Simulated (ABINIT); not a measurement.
**A self-consistent single point of GaAgSe2 (I-42d, 8 atoms in the cell) with ABINIT**

Level of theory: PBE, norm-conserving pseudopotentials (PseudoDojo nc-sr-05 PBE standard) (plane waves; ABINIT 10.0.3).

This input was run:

```
# GaAgSe2, PseudoDojo nc-sr-05 PBE standard
pp_dirpath "./"
pseudos "Ga.upf, Ag.upf, Se.upf"
acell 3*1.0 Angstrom
rprim
        -2.9307080000    2.9307080000    5.4345390000
         2.9307080000   -2.9307080000    5.4345390000
         2.9307080000    2.9307080000   -5.4345390000
natom 8
ntypat 3
znucl 31 47 34
typat 1 1 2 2 3 3 3 3
xred
         0.2500000000    0.7500000000    0.5000000000
         0.5000000000    0.5000000000    0.0000000000
         0.0000000000    0.0000000000    0.0000000000
         0.7500000000    0.2500000000    0.5000000000
         0.5933600000    0.6250000000    0.4683600000
         0.3750000000    0.8433600000    0.9683600000
         0.1566400000    0.1250000000    0.5316400000
         0.8750000000    0.4066400000    0.0316400000
ecut 43 Ha
ixc 11
occopt 3
tsmear 0.02 eV
nband 79
kptopt 1
ngkpt 3 3 3
nshiftk 1
shiftk 0 0 0
nstep 80
tolvrs 1.0e-10
prtwf 0
prtden 0
enunit 1
```

Output (repeated stretches shortened):

```
 Symmetries : space group I-4 2 d (#122); Bravais tI (body-center tetrag.)

 -outvars: echo values of preprocessed input variables --------
            acell      1.8897261329E+00  1.8897261329E+00  1.8897261329E+00 Bohr
             ecut      4.30000000E+01 Hartree
           enunit           1
              ixc          11
         kptrlatt        3    0    0      0    3    0      0    0    3
          kptrlen      3.32294130E+01
            natom           8
            nband          79
            ngfft          80      80      80
             nkpt           6
            nstep          80
             nsym           8
           ntypat           3
           occopt           3
            rprim     -2.9307080000E+00  2.9307080000E+00  5.4345390000E+00
                       2.9307080000E+00 -2.9307080000E+00  5.4345390000E+00
                       2.9307080000E+00  2.9307080000E+00 -5.4345390000E+00
          spgroup         122
           tolvrs      1.00000000E-10
           tsmear      7.34986508E-04 Hartree
            typat      1  1  2  2  3  3  3  3
             xred      2.5000000000E-01  7.5000000000E-01  5.0000000000E-01
                       5.0000000000E-01  5.0000000000E-01  0.0000000000E+00
                       0.0000000000E+00  0.0000000000E+00  0.0000000000E+00
                       7.5000000000E-01  2.5000000000E-01  5.0000000000E-01
                       5.9336000000E-01  6.2500000000E-01  4.6836000000E-01
                       3.7500000000E-01  8.4336000000E-01  9.6836000000E-01
                       1.5664000000E-01  1.2500000000E-01  5.3164000000E-01
                       8.7500000000E-01  4.0664000000E-01  3.1640000000E-02
            znucl       31.00000   47.00000   34.00000

== DATASET  1 ==================================================================

 Exchange-correlation functional for the present dataset will be:
  GGA: Perdew-Burke-Ernzerhof functional - ixc=11
 Citation for XC functional:
  J.P.Perdew, K.Burke, M.Ernzerhof, PRL 77, 3865 (1996)

 Real(R)+Recip(G) space primitive vectors, cartesian coordinates (Bohr,Bohr^-1):
 R(1)= -5.5382355  5.5382355 10.2697904  G(1)=  0.0000000  0.0902815  0.0486865
 R(2)=  5.5382355 -5.5382355 10.2697904  G(2)=  0.0902815  0.0000000  0.0486865
 R(3)=  5.5382355  5.5382355-10.2697904  G(3)=  0.0902815  0.0902815  0.0000000
 Unit cell volume ucvol=  1.2599822E+03 bohr^3
 Angles (23,13,12)=  1.29216880E+02  1.29216880E+02  7.46618539E+01 degrees

 getcut: wavevector=  0.0000  0.0000  0.0000  ngfft=  80  80  80
         ecut(hartree)=     43.000   => boxcut(ratio)=   2.09858

12 -101130 2 -1 1902                          pspcod,pspxc,lmax,lloc,mmax
     nproj     2     2     2

12 -101130 2 -1 1538                          pspcod,pspxc,lmax,lloc,mmax
     nproj     2     2     2

12 -101130 2 -1 1214                          pspcod,pspxc,lmax,lloc,mmax
     nproj     2     2     2

   2.84975127E+04                                ecore*ucvol(ha*bohr**3)

_setup2: Arith. and geom. avg. npw (full set) are   16962.778   16962.764

--- !BeginCycle
solver: {iscf: 7, nstep: 80, nline: 4, wfoptalg: 0, }
tolerances: {tolvrs: 1.00E-10, }
...

     iter   Etot(hartree)      deltaE(h)  residm     vres2
 ETOT  1  -942.01947439782    -9.420E+02 1.462E+00 7.301E+03
 ETOT  2  -947.08498736606    -5.066E+00 4.749E-02 1.013E+04
 ETOT  3  -947.94672637048    -8.617E-01 1.056E-02 1.095E+03
 ETOT  4  -947.99510481955    -4.838E-02 4.241E-03 5.832E+02
 ETOT  5  -948.03959173689    -4.449E-02 3.644E-03 7.751E+01
 ETOT  6  -948.04643025696    -6.839E-03 2.515E-03 6.016E-01
   [... 3 lines left out ...]
 ETOT 10  -948.04648800234    -1.040E-08 1.791E-04 8.444E-07
 ETOT 11  -948.04648800237    -3.274E-11 1.443E-04 1.487E-07
 ETOT 12  -948.04648800234     3.183E-11 9.909E-05 3.120E-09
 ETOT 13  -948.04648800238    -4.343E-11 5.970E-05 2.167E-10
 ETOT 14  -948.04648800237     1.137E-11 7.648E-05 8.881E-12

 At SCF step   14       vres2   =  8.88E-12 < tolvrs=  1.00E-10 =>converged.

 Cartesian components of stress tensor (hartree/bohr^3)
  sigma(1 1)= -2.27636687E-04  sigma(3 2)=  0.00000000E+00
  sigma(2 2)= -2.27636687E-04  sigma(3 1)=  0.00000000E+00
  sigma(3 3)= -2.11485413E-04  sigma(2 1)=  0.00000000E+00

 ----iterations are completed or convergence reached----

 reduced coordinates (array xred) for    8 atoms
       0.250000000000      0.750000000000      0.500000000000
       0.500000000000      0.500000000000      0.000000000000
       0.000000000000      0.000000000000      0.000000000000
       0.750000000000      0.250000000000      0.500000000000
       0.593360000000      0.625000000000      0.468360000000
       0.375000000000      0.843360000000      0.968360000000
       0.156640000000      0.125000000000      0.531640000000
       0.875000000000      0.406640000000      0.031640000000
 cartesian forces (eV/Angstrom) at end:
    1     -0.00000000000000    -0.00000000000000    -0.00000000000000
    2     -0.00000000000000    -0.00000000000000    -0.00000000000000
    3     -0.00000000000000    -0.00000000000000    -0.00000000000000
    4      0.00000000000000    -0.00000000000000     0.00000000000000
    5     -0.00000000000000     0.33959633565281    -0.00000000000000
    6      0.33959633565281     0.00000000000000    -0.00000000000000
    7     -0.00000000000000    -0.33959633565281    -0.00000000000000
    8     -0.33959633565281     0.00000000000000    -0.00000000000000
 frms,max,avg= 1.3863962E-01 3.3959634E-01   0.000E+00  0.000E+00  0.000E+00 e/A
 length scales=  1.889726132886  1.889726132886  1.889726132886 bohr
              =  1.000000000000  1.000000000000  1.000000000000 angstroms
 Fermi (or HOMO) energy (eV) =   4.78145   Average Vxc (eV)= -10.06571
 Eigenvalues (   eV  ) for nkpt=   6  k points:
 kpt#   1, nband= 79, wtk=  0.03704, kpt=  0.0000  0.0000  0.0000 (reduced coord)
 -86.42980  -86.42976  -49.94994  -49.94902  -49.92669  -49.92669  -49.92621  -49.92621
 -43.16665  -43.16662  -43.16656  -43.16656  -43.15971  -43.15954  -43.15935  -43.15935
 -43.08123  -43.08113  -43.08108  -43.08108  -43.02791  -43.02762  -43.02734  -43.02734
   [... 7 lines left out ...]
 prteigrs : prtvol=0 or 1, do not print more k-points.

--- !EnergyTerms
comment             : Components of total free energy in Hartree
kinetic             :  5.45696110821636E+02
hartree             :  2.94732464898167E+02
xc                  : -1.85226308627633E+02
Ewald energy        : -5.18069419562970E+02
psp_core            :  2.26173932385887E+01
local_psp           : -8.15035707776691E+02
non_local_psp       : -2.92761020992248E+02
internal            : -9.48046488001151E+02
'-kT*entropy'       : -1.21848003614340E-09
total_energy        : -9.48046488002370E+02
total_energy_eV     : -2.57976569021574E+04
band_energy         : -1.06626259395363E+02
...

-Cartesian components of stress tensor (GPa)         [Pressure=  6.5389E+00 GPa]
- sigma(1 1)= -6.69730144E+00  sigma(3 2)=  0.00000000E+00
- sigma(2 2)= -6.69730144E+00  sigma(3 1)=  0.00000000E+00
- sigma(3 3)= -6.22211461E+00  sigma(2 1)=  0.00000000E+00

 Calculation completed.
```

The run converged in 14 iterations.

The starting cell comes from a database of computed structures (which also holds hypothetical and non-ambient phases and stackings), without a prior relaxation at this level. Its lattice was rescaled by a random factor within 2.5 % of one. With a pressure of about 7 GPa the cell is away from its equilibrium volume at this level.

Cost on one core of a shared machine: roughly 8 min.
